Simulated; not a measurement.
**Element substitutions in GaAs**

The parent structure is GaAs in the zinc blende structure (space group F-43m, No. 216; a = 5.6594 Å).

Each row replaces one element on all its sites; cell and atoms are relaxed.

Levels (PAW, earlier PAW set): PBEsol (420 eV, no SOC); r2SCAN (500 eV, no spin-orbit coupling); PBEsol+SOC (420 eV, spin-orbit coupling included).

Band gaps by level, all at the geometries relaxed with PBEsol:

```csv
case,PBEsol,r2SCAN,PBEsol+SOC
base,0.42 eV,1.00 eV,0.31 eV
As → Hg,zero,zero,zero
Ga → Zn,zero,zero,zero
As → C,zero,zero,zero
```

Single points use the geometry relaxed with PBEsol. Differences between runs with and without spin-orbit coupling are approximate. Stability against distortions was not tested. As relaxed here, GaHg, ZnAs and GaC are hypothetical phases, not in the database extracts checked. The runs without spin-orbit coupling are not spin-polarised. An odd electron count without spin: GaHg, ZnAs and GaC.
